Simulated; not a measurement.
GePd2 (P-62m, No. 189; cell taken from a computed entry), treated with PBE-D4 (plane waves, PAW).

Numerical settings: plane-wave cutoff 500 eV, scalar-relativistic PAW data made under PBE.

Computed at the level's own relaxed cell.

Question: Give the computed equilibrium volume per atom, equilibrium lattice constant a and c axis length.

Answer: 
* **equilibrium volume per atom**: 14.96 Å³/atom
* **equilibrium lattice constant a**: 6.757 Å
* **c axis length**: 3.406 Å

Note: the relaxation could not lower the start's symmetry, so the cell can be a saddle point above a distorted one.

Static lattice: no zero-point or thermal effects.
